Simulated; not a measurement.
Base system: BN in the wurtzite structure (space group P6_3mc, No. 186; a = 2.541 Å, c = 4.203 Å). Axes: x lies along a and z along c of the hexagonal cell.

The values are results of PBEsol (plane waves to 420 eV, PAW, spin-orbit coupling left out), not measurements.

It is then changed as follows: an isotropic linear strain of +2.40 %, atoms relaxed at fixed cell.

Predict the stress tensor and what it implies for the stiffness.

Stress of the strained cell less that of the base (GPa, compression positive):
```
 -23.96    0.00    0.00
   0.00  -23.96    0.00
   0.00    0.00  -24.21
```

Then B = −ΔP/(ΔV/V₀) with ΔV/V₀ = 0.0737 gives secant stiffness values (nonlinear terms included at this strain): B (at held cell shape, above the free-shape value) ≈ 326 GPa.

As a check, the harmonic strain energy −½ V₀ Δσ:ε is 32 meV/atom; the computed energy rise is 34 meV/atom.

No phonon test of stability was made.

The program is a quantum-chemistry and plane-wave code.
